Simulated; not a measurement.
Given:

```
CELL_PARAMETERS angstrom
      3.98649     0.00000     0.00000
      0.00000     3.98649     0.00000
      0.00000     0.00000     3.98649
ATOMIC_POSITIONS crystal
  K  0.00000 0.00000 0.00000
  Nb 0.50000 0.50000 0.50000
  O  0.00000 0.50000 0.50000
  O  0.50000 0.00000 0.50000
  O  0.50000 0.50000 0.00000
```

Method: PBEsol with spin-orbit coupling, rigid bands (plane waves, PAW). How the cell was made: cell and atoms relaxed with PBEsol.

Problem. What conductivity effective mass do dilute electrons have at 300 K?

Solution. 0.46 mₑ.

Problem. What conductivity effective mass do dilute holes have at 300 K?

Solution. 2.0 mₑ.

Problem. And the band gap?

Solution. 1.49 eV at this level; semilocal functionals usually fall short of the measured gap.

Rigid bands, one relaxation time for all states, no polarons.

KNbO3 (Pm-3m): a high-temperature phase held by its symmetry.
